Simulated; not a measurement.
A self-consistent single point of CuZn (Pm-3m, 16 atoms in the cell) with the unnamed code.

Method of the run: PBE (plane waves, PAW; the unnamed code).

The change in words: 2 x 2 x 2 supercell, mesh divided and rounded up; kpoints.mp_grid.grid: 11 11 11 → 6 6 6. Reference geometry:
```xyz
2
Lattice="2.9028 0.0000 0.0000 0.0000 2.9028 0.0000 0.0000 0.0000 2.9028" Properties=species:S:1:pos:R:3 pbc="T T T"
Zn     1.4514     1.4514     1.4514
Cu     0.0000     0.0000     0.0000
```

Reference input (self-consistent single point, DFT, PBE, plane waves, default PAW files): basis.ecutwfc = 420 eV; kpoints.mp_grid.grid = 11 11 11; hamiltonian.xc = pbe; hamiltonian.pseudopotentials = {kind: paw} (the program's default PAW files); scf.occupations.method = methfessel_paxton; scf.occupations.width = 0.136 eV. This run's input differs from it in these lines:

Unnamed-code input:
```diff
@@ -2,8 +2,22 @@
   lattice:
-    - [2.902800, 0.000000, 0.000000]
-    - [0.000000, 2.902800, 0.000000]
-    - [0.000000, 0.000000, 2.902800]
+    - [5.805600, 0.000000, 0.000000]
+    - [0.000000, 5.805600, 0.000000]
+    - [0.000000, 0.000000, 5.805600]
   atoms:
-    - { symbol: Zn, position: [0.500000, 0.500000, 0.500000] }
+    - { symbol: Zn, position: [0.250000, 0.250000, 0.250000] }
+    - { symbol: Zn, position: [0.250000, 0.250000, 0.750000] }
+    - { symbol: Zn, position: [0.250000, 0.750000, 0.250000] }
+    - { symbol: Zn, position: [0.250000, 0.750000, 0.750000] }
+    - { symbol: Zn, position: [0.750000, 0.250000, 0.250000] }
+    - { symbol: Zn, position: [0.750000, 0.250000, 0.750000] }
+    - { symbol: Zn, position: [0.750000, 0.750000, 0.250000] }
+    - { symbol: Zn, position: [0.750000, 0.750000, 0.750000] }
     - { symbol: Cu, position: [0.000000, 0.000000, 0.000000] }
+    - { symbol: Cu, position: [0.000000, 0.000000, 0.500000] }
+    - { symbol: Cu, position: [0.000000, 0.500000, 0.000000] }
+    - { symbol: Cu, position: [0.000000, 0.500000, 0.500000] }
+    - { symbol: Cu, position: [0.500000, 0.000000, 0.000000] }
+    - { symbol: Cu, position: [0.500000, 0.000000, 0.500000] }
+    - { symbol: Cu, position: [0.500000, 0.500000, 0.000000] }
+    - { symbol: Cu, position: [0.500000, 0.500000, 0.500000] }
 basis:
@@ -12,3 +26,3 @@
   mp_grid:
-    grid: [11, 11, 11]
+    grid: [6, 6, 6]
 hamiltonian:
```

Output (repeated stretches shortened):

```
SCF iter   1: F=—  HF=-79554.733318 eV  |F-HF|=—  |Δ(HF+E_count)|=         —  Δρ=2.38e-3  dr2=7.03e-3  ethr=1.77e-3  ⟨swp⟩=5.2  Hψ=11094  notcnv=0  defer=46
all-band conjugate gradients solve this SCF's bands
preconditioner: auto → Kerker (q_TF=auto, 2.838 Å⁻¹)
SCF iter   2: F=—  HF=-79554.733077 eV  |F-HF|=—  |Δ(HF+E_count)|=   2.41e-4  S|Δr|=    0.00e0  Δρ=5.49e-4  dr2=2.58e-4  ethr=2.83e-6  ⟨swp⟩=2.1  Hψ=5900  notcnv=0  defer=46
   [... lines left out ...]
SCF iter   5: F=—  HF=-79554.733127 eV  |F-HF|=—  |Δ(HF+E_count)|=   1.39e-4  S|Δr|=    0.00e0  Δρ=6.28e-5  dr2=3.16e-6  ethr=3.90e-9  ⟨swp⟩=2.0  Hψ=4785  notcnv=0  defer=46
SCF iter   6: F=—  HF=-79554.733125 eV  |F-HF|=—  |Δ(HF+E_count)|=   2.46e-6  S|Δr|=    0.00e0  Δρ=2.69e-5  dr2=8.34e-7  ethr=1.27e-9  ⟨swp⟩=2.0  Hψ=4453  notcnv=0  defer=46
SCF iter   7: F=-79554.733125 eV  HF=-79554.733125 eV  |F-HF|=1.00e-8  |Δ(HF+E_count)|=   1.39e-7  S|Δr|=    0.00e0  Δρ=6.13e-6  dr2=5.05e-8  ethr=4.03e-11  ⟨swp⟩=9.6  Hψ=16439  notcnv=0
SCF 1 converged in 7 iterations: F = -79554.733125 eV  dr2 = 5.05e-8
Stability not checked (fill_not_monotonic)
Free energy (F): -79554.733125 eV
Internal energy: -79554.734875 eV  (E = F + TS)
E sigma→0 (E₀):  -79554.733562 eV
Entropy (-TS):   0.001750 eV (0.109 meV/atom)
Fermi energy:    15.270865 eV
--- Forces (eV/Å), atoms counted from 1 ---
  atom   1  Zn    -0.00000000     0.00000000    -0.00000000
   [... zero for the other atoms too ...]
--- Stress (GPa, compression-positive) ---
        8.550379       0.000000      -0.000000
        0.000000       8.550379       0.000000
        0.000000      -0.000000       8.550379
  P = ⅓ Tr σ = 8.5504 GPa (85.504 kbar)
  The stress holds the Pulay correction. Without it, at fixed plane waves, as pw.x and ABINIT print it: P = 8.3857 GPa
```

The run converged in 7 iterations. Against the reference run the free energy goes up by 5.3 meV/atom and the pressure goes from 8.20 to 8.55 GPa. Both cells describe the same crystal, so these shifts are numerical, not physical: the two k-meshes aren't equivalent (6 6 6 in the doubled cell samples like 12 12 12 in the small one, not 11 11 11).

The starting cell has typed, rounded lattice constants, without a prior relaxation at this level. Its lattice was rescaled by a random factor within 2.5 % of one. Spin polarisation is off. With a pressure of about 9 GPa the cell is away from its equilibrium volume at this level. The unnamed code's pressure includes its estimate of the finite-basis (Pulay) stress.
